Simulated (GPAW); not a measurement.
**Input and output of a self-consistent single point for BeS (F-43m, 2 atoms in the cell) (GPAW)**

Computed with PBE, GPAW PAW datasets PBE (gpaw-data 1.0.1) (plane waves; GPAW).

This input was run:

```python
from ase import Atoms
from ase.units import GPa
from gpaw import GPAW, PW

atoms = Atoms(['Be', 'S'],
              cell=[[0.000000, 2.395944, 2.395944],
                    [2.395944, 0.000000, 2.395944],
                    [2.395944, 2.395944, 0.000000]],
              scaled_positions=[[0.000000, 0.000000, 0.000000],
                                [0.750000, 0.750000, 0.750000]],
              pbc=True)

calc = GPAW(mode=PW(800),
            xc='PBE',
            kpts={'size': (8, 8, 8), 'gamma': True},
            occupations={'name': 'fixed-uniform'},
            nbands=-8,
            convergence={'forces': 0.001, 'bands': -6},
            symmetry={'symmorphic': False, 'tolerance': 0.0005},
            maxiter=120,
            txt='-')

atoms.calc = calc

energy = atoms.get_potential_energy()
print('Energy (eV):', round(energy, 6))
forces = atoms.get_forces()
print('Forces (eV/Ang):')
print(forces.round(5))
stress = atoms.get_stress()
print('Stress (GPa, Voigt):', (stress / GPa).round(4))
```

The program printed (abridged):

```
Input parameters:
  convergence: {bands: -6,
                forces: 0.001}
  kpts: {gamma: True,
         size: (8, 8, 8)}
  maxiter: 120
  mode: {ecut: 800.0,
         name: pw}
  nbands: -8
  occupations: {name: fixed-uniform}
  symmetry: {symmorphic: False,
             tolerance: 0.0005}
  xc: PBE

species:
  Be:
    name: Beryllium
    Z: 4.0
    valence: 2
    core: 2
    charge: 0.0
    file: Be.PBE.gz

    # Using partial waves for Be as LCAO basis

  S:
    name: Sulfur
    Z: 16.0
    valence: 6
    core: 10
    charge: 0.0
    file: S.PBE.gz

    # Using partial waves for S as LCAO basis

Reference energy: -11255.804871  # eV

Spin-paired calculation

Convergence criteria:
 Maximum [total energy] change in last 3 cyles: 0.0005 eV / valence electron
 Maximum integral of absolute [dens]ity change: 0.0001 electrons / valence electron
 Maximum integral of absolute [eigenst]ate change: 4e-08 eV^2 / valence electron
 Maximum change in the atomic [forces] across last 2 cycles: 0.001 eV/Ang OR
Maximum error relative to the maximum force is below inf
 Maximum number of scf [iter]ations: 120

Symmetries present (total): 24
Symmetries with fractional translations: 0
512 k-points: 8 x 8 x 8 Monkhorst-Pack grid + [1/16,1/16,1/16]
29 k-points in the irreducible part of the Brillouin zone
       k-points in crystal coordinates                weights
   0:     0.00000000    0.00000000    0.00000000          1/512
   1:     0.12500000    0.12500000    0.00000000          6/512
   2:     0.12500000    0.12500000    0.12500000          8/512
   [... 7 lines left out ...]
          ...
  28:     0.50000000    0.50000000    0.50000000          4/512

Wave functions: Plane wave expansion
  Cutoff energy: 800.000 eV
  Number of coefficients (min, max): 1387, 1428
  Pulay-stress correction: 0.000000 eV/Ang^3 (de/decut=0.000000)

Occupation numbers: # Uniform distribution of occupation numbers

Eigensolver

Densities:
  Coarse grid: 24*24*24 grid
  Fine grid: 48*48*48 grid
  Total Charge: 0.000000

Density mixing:
  Method: separate
  Backend: pulay
  Linear mixing parameter: 0.05
  old densities: 5
  Damping of long wavelength oscillations: 50

Hamiltonian:
  XC and Coulomb potentials evaluated on a 48*48*48 grid
  External potential:
    NoExternalPotential

XC parameters: PBE with 2 nearest neighbor stencil

Number of atoms: 2
Number of atomic orbitals: 8
Number of bands in calculation: 12
Number of valence electrons: 8
Bands to converge: 6

Density initialized from atomic densities
  8 bands from LCAO basis set
  4 bands from random numbers

Atomic positions and initial magnetic moments

Positions:
   0 Be     0.000000    0.000000    0.000000    ( 0.0000,  0.0000,  0.0000)
   1 S      3.593916    3.593916    3.593916    ( 0.0000,  0.0000,  0.0000)

Unit cell:
           periodic     x           y           z      points  spacing
  1. axis:    yes    0.000000    2.395944    2.395944    24     0.1153
  2. axis:    yes    2.395944    0.000000    2.395944    24     0.1153
  3. axis:    yes    2.395944    2.395944    0.000000    24     0.1153

  Lengths:   3.388376   3.388376   3.388376
  Angles:   60.000000  60.000000  60.000000

Effective grid spacing dv^(1/3) = 0.1258

     iter     time        total  log10-change:
                         energy   eigst   dens  force
iter:   1 --:--:--   -10.036049   +1.05
iter:   2 --:--:--   -10.020289   -0.48  -0.93
iter:   3 --:--:--    -9.909970   -1.51  -0.95
iter:   4 --:--:--    -9.906989   -3.02  -1.65
iter:   5 --:--:--    -9.903740   -2.49  -1.68
iter:   6 --:--:--    -9.901162   -3.43  -2.00
iter:   7 --:--:--    -9.901077c  -4.27  -2.13
iter:   8 --:--:--    -9.900990c  -4.86  -2.72
iter:   9 --:--:--    -9.900989c  -7.04  -3.54
iter:  10 --:--:--    -9.900991c  -6.96  -3.61
iter:  11 --:--:--    -9.900991c  -6.97  -3.78
iter:  12 --:--:--    -9.900991c  -8.67c -5.02c
iter:  13 --:--:--    -9.900991c -10.25c -5.00c -16.15c

Converged after 13 iterations.

Dipole moment: (3.430887, 3.430887, 3.430887) |e|*Ang

Energy contributions relative to reference atoms: (reference = -11255.804871)

Kinetic:        +14.072144
Potential:      -12.630627
External:        +0.000000
XC:             -11.381309
Entropy (-ST):   +0.000000
Local:           +0.038800
SIC:             +0.000000
--------------------------
Free energy:     -9.900991
Extrapolated:    -9.900991

Showing only first 2 kpts
 Kpt  Band  Eigenvalues  Occupancy
  0     2      5.09346    2.00000
  0     3      5.09346    2.00000
  0     4     10.71580    0.00000
  0     5     10.71580    0.00000

  1     2      4.46655    2.00000
  1     3      4.46655    2.00000
  1     4     10.27168    0.00000
  1     5     11.71554    0.00000

Fermi level: 6.60182

Gap: 3.017 eV
Transition (v -> c):
  (s=0, k=0, n=3, [0.00, 0.00, 0.00]) -> (s=0, k=24, n=4, [0.50, 0.50, 0.00])
Direct/indirect transitions are different
Direct gap: 5.622 eV
Transition at: (s=0, k=0, n=3, [0.00, 0.00, 0.00])
Energy (eV): -9.900991

Forces in eV/Ang:
  0 Be   -0.00000    0.00000   -0.00000
  1 S    -0.00000    0.00000   -0.00000

Stress tensor:
    -0.038492     0.000000    -0.000000
     0.000000    -0.038492     0.000000
    -0.000000     0.000000    -0.038492
Stress (GPa, Voigt): [-6.167 -6.167 -6.167  0.    -0.     0.   ]
```

The run converged in 13 iterations. GPAW prints stress with tension positive.

The starting cell comes from a database of computed structures (which also holds hypothetical and non-ambient phases and stackings), without a prior relaxation at this level. Its lattice was rescaled by a random factor within 2.5 % of one. With a pressure of about 6 GPa the cell is away from its equilibrium volume at this level.
